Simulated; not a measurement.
Cell and atoms of amorphous Si₃₀N₄₀Mo:

```xyz
71
Lattice="9.0395 0.0343 -0.4052 0.0346 9.5545 0.0994 -0.4049 0.0992 9.3479" Properties=species:S:1:pos:R:3 pbc="T T T"
Si     0.0098     4.1599     3.4103
Si     8.4164     1.7653     3.4374
Si     8.1450     7.8622     8.9023
Si     8.3810     8.8567     3.5559
Si     3.6935     4.6164     5.4132
Si     2.5855     7.2775     0.4323
Si     5.1300     5.1547     8.2613
Si     8.2044     4.9162     7.8572
Si     5.4704     2.0891     3.9184
Si     5.9258     7.5191     0.8751
Si     3.6418     2.2741     6.3175
Si     7.8401     3.7990     5.0055
Si     0.9901     3.2941     6.4158
Si     0.8270     7.2286     7.2816
Si     1.9808     6.9303     4.3712
Si     3.7769     9.3007     5.2404
Si     1.0748     0.5855     6.0958
Si     8.9068     2.5453     0.4740
Si     8.4382     6.5765     4.5482
Si     6.3054     8.9129     5.6383
Si     3.9588     7.0600     7.4450
Si     1.9246     4.4092     1.1938
Si     4.5825     3.3545     1.5262
Si     5.3633     0.1427     7.8135
Si     0.0742     6.5904     2.0431
Si     3.7576     8.8331     2.5621
Si     2.4254     1.0639     1.4504
Si     4.1745     5.8209     2.6052
Si     6.5095     0.8923     1.2314
Si     5.8053     2.8772     8.4128
N      4.9100     7.4508     2.3214
N      2.9434     8.3365     4.1184
N      0.9840     6.5337     5.7347
N      7.0722     2.3932     4.4383
N      4.4526     3.0622     4.9741
N      0.8690     1.1337     0.7170
N      0.9500     7.2822     0.8193
N      0.5810     1.8298     7.1241
N      6.5868     4.3325     7.8353
N      2.6245     3.6835     6.5120
N      0.5761     8.8949     7.2073
N      0.2893     0.4504     4.5709
N      7.8106     5.1443     3.8886
N      3.0882     5.7697     1.1832
N      3.1760     5.6931     4.1296
N      7.5896     0.3799     2.4305
N      7.5880     7.0208     0.9363
N      8.5658     2.8656     2.0954
N      8.6985     4.3445     6.3581
N      5.1428     4.4920     2.6065
N      2.3657     7.1328     8.0571
N      5.8850     9.1900     0.2701
N      5.0310     3.7251    -0.1178
N      7.3706     7.9393     4.6986
N      0.3023     7.3827     3.5707
N      4.4281     5.6012     6.6706
N      0.4340     3.1454     4.7403
N      2.8365     2.9129     1.4806
N      5.2282     0.3868     4.5317
N      7.3695     1.8360    -0.0810
N      4.6147     8.4925     6.6317
N      0.5267     3.9775     0.1357
N      8.4002     6.6258     7.6140
N      0.9258     5.1563     2.4758
N      3.0468     8.8832     1.0104
N      5.3954     1.9012     2.1170
N      4.9725     6.7592     8.8262
N      4.7774     1.7510     7.5423
N      2.7480     0.8986     5.8285
N      6.8788     9.5652     7.0752
Mo     8.5483     0.5925     7.9557
```

The numbers are results of PBE, scalar-relativistic without spin-orbit coupling (plane waves to 420 eV, PAW), not measurements. The usual formal charges leave 6 electrons over, so the level spacing at the Fermi energy parts defect or band states and needn't be the band gap. In the spin-polarised cell the level spacing at the Fermi energy can part levels of unlike spin.

It comes from a melt-quench run on a machine-learned potential (CHGNet), relaxed afterwards by DFT. N atoms were pushed apart under 1.9 Å during the dynamics, to hinder bonds among them. The hot cell started wider than the set density and was brought back towards it in steps. It is the lowest in DFT energy of 2 quenches. It is a model cell: composition and starting density were chosen by hand, and all elements were melted together. No dispersion term was used. Its density started from a set value of 3.09 and ended at 3.09 g/cm³. The quench (nominally 450 K/ps over its main leg) was far faster than any real one, so the model tends to hold more defects than a real film. One small periodic cell is one sample of the glass; other quenches scatter about these values. The volume was held where the preparation left it and the shape relaxed, at a PBE pressure of 6.0 GPa. Stress components on the final sampling reach 6.3 GPa. On a 2×2×2 Γ-centred mesh force components of up to 0.29 eV/Å stay, since the relaxation ran on the zone centre alone. Cycles of charging lowered its energy after that relaxation.

Cut-offs for bonds: Si-Si 2.60 Å, Si-N 2.14 Å, Si-Mo 2.74 Å, N-N 1.70 Å, N-Mo 2.48 Å, Mo-Mo 3.04 Å. Two cations that share two anions don't count as bonded, nor two that share one unless they lie closer than Si-Si 2.38 Å, Si-Mo 2.66 Å, Mo-Mo 2.95 Å.

Question: Give the coordination numbers, mean bond lengths and angles.

Answer: 
The mean coordination of Si by anions is 3.93 (3 with 3, 26 with 4, 1 with 5); 1 close contacts or bonds to cations besides and the mean coordination of N comes out as 3.08 (1 with 2, 35 with 3, 4 with 4). The mean coordination of Mo by anions is 5.00 (1 with 5); 1 close contacts or bonds to cations besides and the mean Si-N bond is 1.754 Å (spread 0.064 Å, 118 counted). The mean N-Mo bond is 2.135 Å (spread 0.161 Å, 5 counted) and the bond angle at Si is mean 109.0°, spread 13.5°. The bond angle at N is mean 115.3°, spread 18.2°. The bond angle at Mo is mean 104.3°, spread 29.8°.

Question: Which atoms depart from the most common coordination of their element?

Answer: Si2 has 5 (N42 1.73 Å, N48 1.74 Å, N34 1.79 Å, N46 1.90 Å, N57 1.98 Å); Si3 has 3 N, and a close contact or bond to Mo71 besides; Si26 has 3 (N65 1.71 Å, N31 1.82 Å, N32 1.83 Å); Si27 has 3 (N36 1.72 Å, N58 1.89 Å, N65 1.91 Å); N50 has 2 (Si28 1.64 Å, Si23 1.67 Å); N55 has 4 (Si25 1.74 Å, Si4 1.77 Å, Si19 1.85 Å, Si15 1.91 Å); N57 has 4 (Si1 1.73 Å, Si13 1.77 Å, Si12 1.87 Å, Si2 1.98 Å); N60 has 4 (Si30 1.72 Å, Si18 1.78 Å, Si29 1.83 Å, Mo71 2.46 Å); N61 has 4 (Si21 1.77 Å, Si16 1.81 Å, Si24 1.93 Å, Si20 2.01 Å).

Question: List the pairs of like atoms that count as bonded by the rules above.

Answer: There are none by these rules.
